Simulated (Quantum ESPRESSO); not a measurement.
A working Quantum ESPRESSO input for P (Cmce, 4 atoms in the cell) (DFT, PBE, plane waves, PSlibrary PAW (PBE) pseudopotentials):

```fortran
&control
  calculation = 'scf'
  prefix = 'run'
  outdir = './tmp'
  pseudo_dir = './'
  tprnfor = .true.
  tstress = .true.
/
&system
  ibrav = 0
  nat = 4
  ntyp = 1
  ecutwfc = 40
  ecutrho = 240
  occupations = 'smearing'
  smearing = 'fd'
  degauss = 0.0073499
/
&electrons
  conv_thr = 1e-10
  mixing_beta = 0.4
/
ATOMIC_SPECIES
P     30.9738  P.pbe-n-kjpaw_psl.1.0.0.UPF
CELL_PARAMETERS angstrom
   1.6879500000    -5.5983870000     0.0000000000
   1.6879500000     5.5983870000     0.0000000000
   0.0000000000     0.0000000000     4.6545050000
ATOMIC_POSITIONS angstrom
P     1.6879500000    1.0733227556    4.2410918659
P     1.6879500000   -1.0733227556    0.4134131341
P     1.6879500000    4.5250642444    1.9138393659
P     1.6879500000   -4.5250642444    2.7406656341
K_POINTS automatic
5 5 4  0 0 0
```

The run converged in 13 iterations: free energy E − TS -3022.2899 eV; top of the valence band (on the code's own zero) 5.83 eV; gap on the k-point mesh 0.53 eV; pressure -2.72 GPa; largest force (vector length) 0.286 eV/Å. Each of these slips is then made, one at a time:

(1)
```diff
+  input_dft = 'XC-000I-000I-101L-130L-000I-000I'
```

(2)
```diff
-  mixing_beta = 0.4
+  mixing_beta = 0.9
+  mixing_ndim = 2
```

Task: How does each altered input end?

Result: 
(1) A functional that needs a library missing from this build. The program stopped before any SCF iteration.
```
Error in routine matching_shortIDs (1):
libxc needed for this functional, but it is not linked
```

(2) A larger mixing step with a shorter history, which does no harm here. The run converged in 10 iterations (13 for the sound input), and against the sound input the free energy is nearly the same (within 1 meV/atom), the pressure stays at -2.72 GPa, the largest force stays at 0.2855 eV/Å and the gap on the mesh stays at 0.532 eV.

The starting cell comes from a database of computed structures (which also holds hypothetical and non-ambient phases and stackings), without a prior relaxation at this level. Its lattice was rescaled by a random factor within 2.5 % of one.

Left out of this page: 3 runs of the series outside the window shown, repeating another row's setting, or not comparable; 1 run of the series stopped by limits of time or memory; 1 run of the series held back from this collection.
